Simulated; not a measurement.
## Response to strain in ZnGeP2

Consider ZnGeP$_{2}$ in the chalcopyrite structure (space group I-42d, No. 122).

```
CELL_PARAMETERS angstrom
     -2.68698     2.68698     5.31275
      2.68698    -2.68698     5.31275
      2.68698     2.68698    -5.31275
ATOMIC_POSITIONS crystal
  Zn 0.00000 0.00000 0.00000
  Zn 0.75000 0.25000 0.50000
  Ge 0.50000 0.50000 0.00000
  Ge 0.25000 0.75000 0.50000
  P  0.87500 0.87461 0.49961
  P  0.12539 0.62500 0.00039
  P  0.37500 0.37539 0.50039
  P  0.62461 0.12500 0.99961
```

Cartesian axes are those of the cell as printed.

Strains are applied to the cell and any free atomic positions relax.

Computed with LDA (PAW, no spin-orbit coupling).

Notes on the quantities. energy relative to the base: free energy F; pressure: mean of the normal stresses, compression positive.

```csv
change,energy relative to the base,band gap,electron mass,pressure,shortest interatomic distance
base,0 meV/atom,1.00 eV,–,-0.01 GPa,2.317 Å
uniaxial strain ε_xx = −3.00 %,+7.7 meV/atom,0.77 eV,"0.80 mₑ along x, 0.25 mₑ across (off the special points)",2.87 GPa,2.293 Å
uniaxial strain ε_xx = −2.25 %,+4.3 meV/atom,0.85 eV,"0.82 mₑ along x, 0.25 mₑ across (off the special points)",2.11 GPa,2.299 Å
uniaxial strain ε_xx = −1.50 %,+1.9 meV/atom,0.92 eV,"0.86 mₑ along x, 0.25 mₑ across (off the special points)",1.38 GPa,2.306 Å
uniaxial strain ε_xx = −0.75 %,+0.5 meV/atom,0.98 eV,"0.90 mₑ along x, 0.26 mₑ across (off the special points)",0.67 GPa,2.311 Å
```

Effective masses come from finite differences of ±0.01 Å⁻¹. Whether these cells are dynamically stable was not tested. k-point labels follow each cell's own Brillouin zone.
